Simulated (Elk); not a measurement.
## Input and output of a self-consistent single point for MgSe (Fm-3m, 2 atoms in the cell) (Elk)

Method of the run: PBE, all-electron FP-LAPW, Elk's shipped species files, APW+lo basis with extra local orbitals (Elk).

Input:

```
tasks
  0

xctype
  20

rgkmax
  7.5

gmaxvr
  14.0

nxlo
  2

lorbcnd
  .true.

lmaxi
  2

stype
  0

swidth
  0.0001

maxscl
  100

avec
    0.0000000000    5.1071001251    5.1071001251
    5.1071001251    0.0000000000    5.1071001251
    5.1071001251    5.1071001251    0.0000000000

sppath
  './'

atoms
  2
  'Mg.in'
  1
  0.0000000000  0.0000000000  0.0000000000    0.0 0.0 0.0
  'Se.in'
  1
  0.5000000000  0.5000000000  0.5000000000    0.0 0.0 0.0

ngridk
  9 9 9
```

The program printed (abridged):

```
│ Elk code version 10.2.4 │

All units are atomic (Hartree, Bohr, etc.)

│ Ground-state run starting from atomic densities │

Lattice vectors :
   0.000000000       5.107100125       5.107100125
   5.107100125       0.000000000       5.107100125
   5.107100125       5.107100125       0.000000000

Unit cell volume      :    266.4115888
Brillouin zone volume :   0.9310789164

Muffin-tin inner radius fraction :   0.1000000000E-01

Nuclei treated as point charges

Species :    1 (Mg)
 parameters loaded from : Mg.in
 name : magnesium
 nuclear charge    :   -12.00000000
 electronic charge :    12.00000000
 atomic mass :    44305.30462
 muffin-tin radius :    2.200000000
 number of radial points in muffin-tin :    397
 atomic positions (lattice), magnetic fields (Cartesian) :
   1 :   0.00000000  0.00000000  0.00000000    0.00000000  0.00000000  0.00000000

Species :    2 (Se)
 parameters loaded from : Se.in
 name : selenium
 nuclear charge    :   -34.00000000
 electronic charge :    34.00000000
 atomic mass :    143935.2748
 muffin-tin radius :    2.400000000
 number of radial points in muffin-tin :    497
 atomic positions (lattice), magnetic fields (Cartesian) :
   1 :   0.50000000  0.50000000  0.50000000    0.00000000  0.00000000  0.00000000

Total number of atoms per unit cell :    2

Spin treatment :
 spin-unpolarised

Number of Bravais lattice symmetries :   48
Number of crystal symmetries         :   48
Crystal has inversion symmetry
Real symmetric eigensolver will be used

k-point grid :      9     9     9
k-point offset :    0.000000000       0.000000000       0.000000000
k-point set is reduced with full crystal symmetry group
Total number of k-points :       35

Muffin-tin radius times maximum |G+k| :    7.500000000
 using average radius
Maximum |G+k| for APW functions       :    3.260869565
Maximum (1/2)|G+k|²                   :    5.316635161
Maximum |G| for potential and density :    14.00000000
 potential will be trimmed for |G| > 2 gkmax
Constant for pseudocharge density :    8
Radial integration step length :    4

G-vector grid sizes :     35    35    35
Number of G-vectors :    12339

Maximum angular momentum used for
 APW functions                      :    8
 outer part of muffin-tin           :    6
 inner part of muffin-tin           :    2

Total nuclear charge    :   -46.00000000
Total core charge       :    20.00000000
Total valence charge    :    26.00000000
Total excess charge     :    0.000000000
Total electronic charge :    46.00000000

Effective Wigner radius, rₛ :    1.114043692

Number of empty states         :    8
Total number of valence states :   21
Total number of core states    :   20

Conduction state local-orbitals added automatically
Total number of local-orbitals :  149

Exchange-correlation functional :     20     0     0
 Perdew-Burke-Ernzerhof, Phys. Rev. Lett. 77, 3865 (1996)
 gradient requirement :    1
 generalised gradient approximation (GGA)

Smearing type :    0
 Gaussian
Smearing width :   0.1000000000E-03
Effective electronic temperature (K) :    31.57750248

Mixing type :    3
 Broyden mixing, J. Phys. A: Math. Gen. 17, L317 (1984)

Kohn-Sham potential initialised from atomic data

│ Self-consistent loop started │
│ Loop number : 1 │
 total energy                :     -2637.03293040
│ Loop number : 2 │
 total energy                :     -2636.95152448
RMS change in Kohn-Sham potential (target) :   0.6378088091     (  0.1000000000E-05)
Absolute change in total energy (target)   :   0.8140592628E-01 (  0.1000000000E-03)
│ Loop number : 3 │
 total energy                :     -2634.72677799
RMS change in Kohn-Sham potential (target) :   0.4046561575     (  0.1000000000E-05)
Absolute change in total energy (target)   :    2.245097962     (  0.1000000000E-03)
│ Loop number : 4 │
 total energy                :     -2632.12888195
RMS change in Kohn-Sham potential (target) :   0.1592963786     (  0.1000000000E-05)
Absolute change in total energy (target)   :    3.159170531     (  0.1000000000E-03)
│ Loop number : 5 │
 total energy                :     -2631.34594361
RMS change in Kohn-Sham potential (target) :   0.5467366921E-01 (  0.1000000000E-05)
Absolute change in total energy (target)   :    1.572730979     (  0.1000000000E-03)
│ Loop number : 6 │
 total energy                :     -2630.91670950
RMS change in Kohn-Sham potential (target) :   0.1189707200E-01 (  0.1000000000E-05)
Absolute change in total energy (target)   :   0.8224168528     (  0.1000000000E-03)
│ Loop number : 7 │
 total energy                :     -2630.79099309
RMS change in Kohn-Sham potential (target) :   0.1125599035E-02 (  0.1000000000E-05)
Absolute change in total energy (target)   :   0.3313206207     (  0.1000000000E-03)
│ Loop number : 8 │
 total energy                :     -2630.78231495
RMS change in Kohn-Sham potential (target) :   0.4593669056E-03 (  0.1000000000E-05)
Absolute change in total energy (target)   :   0.9150829445E-01 (  0.1000000000E-03)
│ Loop number : 9 │
 total energy                :     -2630.77646709
RMS change in Kohn-Sham potential (target) :   0.2278778832E-04 (  0.1000000000E-05)
Absolute change in total energy (target)   :   0.2872493324E-01 (  0.1000000000E-03)
│ Loop number : 10 │
 total energy                :     -2630.77613931
RMS change in Kohn-Sham potential (target) :   0.1466885823E-04 (  0.1000000000E-05)
Absolute change in total energy (target)   :   0.7509019705E-02 (  0.1000000000E-03)
│ Loop number : 11 │
 total energy                :     -2630.77570145
RMS change in Kohn-Sham potential (target) :   0.6520222579E-05 (  0.1000000000E-05)
Absolute change in total energy (target)   :   0.2315111394E-02 (  0.1000000000E-03)
│ Loop number : 12 │
 total energy                :     -2630.77543281
RMS change in Kohn-Sham potential (target) :   0.6641771841E-06 (  0.1000000000E-05)
Absolute change in total energy (target)   :   0.8474215460E-03 (  0.1000000000E-03)
│ Loop number : 13 │
 total energy                :     -2630.77541778
RMS change in Kohn-Sham potential (target) :   0.2030295677E-06 (  0.1000000000E-05)
Absolute change in total energy (target)   :   0.2268863395E-03 (  0.1000000000E-03)
│ Loop number : 14 │
 total energy                :     -2630.77541434
RMS change in Kohn-Sham potential (target) :   0.7094920359E-07 (  0.1000000000E-05)
Absolute change in total energy (target)   :   0.6015584813E-04 (  0.1000000000E-03)
Convergence targets achieved

│ Loop number : 15 │

Energies :
 Fermi                       :     0.172917950864
 sum of eigenvalues          :     -1511.08956239
 electron kinetic            :      2688.82208483
 core electron kinetic       :      2414.88410821
 Coulomb                     :     -5214.91602066
 Coulomb potential           :     -4063.95709826
 nuclear-nuclear             :     -285.208823697
 electron-nuclear            :     -5795.45729567
 Hartree                     :      865.750098707
 Madelung                    :     -3182.93747153
 xc potential                :     -135.954548963
 exchange                    :     -102.581431806
 correlation                 :     -2.10004608475
 total energy                :     -2630.77541372

Density of states at Fermi energy :   0.8131867583E-05
 (states/Hartree/unit cell)

Estimated indirect band gap :   0.6645458527E-01
 from k-point      1 to k-point     24
Estimated direct band gap   :   0.9744049506E-01
 at k-point      1

Charges :
 core                        :    20.00000000
 valence                     :    26.00000000
 interstitial                :    2.905236103
 muffin-tins (core leakage)
  species :    1 (Mg)
   atom    1                 :    10.45820123     (  0.6661338148E-15)
  species :    2 (Se)
   atom    1                 :    32.63656266     (  0.5906069100E-04)
 total in muffin-tins        :    43.09476390
 total calculated charge     :    45.98324998
 total charge                :    46.00000000
 error                       :   0.1675001991E-01

│ Self-consistent loop stopped │
```

The run converged in 15 iterations. The count includes the last loop, which Elk runs after its targets are met.

The starting cell comes from a database of computed structures (which also holds hypothetical and non-ambient phases and stackings), without a prior relaxation at this level. Its lattice was rescaled by a random factor within 2.5 % of one. Values depend on the basis (sphere radii, cutoffs, local orbitals), which need not be converged.
